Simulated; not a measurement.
MgO2H2 (P-3m1, No. 164)

Computed with G0W0@HSE06 (unnamed code hard PAW, contour deformation, complete-basis limit).

Settings: largest k mesh 9×9×4 (not extrapolated in the mesh).

Cell (measured lattice):

```cif
data_H2MgO2
_chemical_formula_sum 'Mg1 O2 H2'
_space_group_name_H-M_alt 'P-3m1'
_space_group_IT_number 164
_space_group_name_Hall '-P 3 2"'
_cell_length_a 3.14200
_cell_length_b 3.14200
_cell_length_c 4.76600
_cell_angle_alpha 90.000
_cell_angle_beta 90.000
_cell_angle_gamma 120.000
loop_
_atom_site_label
_atom_site_type_symbol
_atom_site_symmetry_multiplicity
_atom_site_Wyckoff_symbol
_atom_site_fract_x
_atom_site_fract_y
_atom_site_fract_z
_atom_site_occupancy
Mg1 Mg 1 a 0.00000 0.00000 0.00000 1
O1 O 2 d 0.33333 0.66667 0.22160 1
H1 H 2 d 0.33333 0.66667 0.43030 1
```

```json
{
 "band_gap": "8.40 eV (direct)"
}
```

Note: GW on a hybrid start was not checked against another program; cell and atoms aren't relaxed at this level; the gap holds a correction of +0.56 eV to the complete basis.

Computed values are for the static lattice.

Cost on a shared machine: about 6 core-hours (a rough figure).
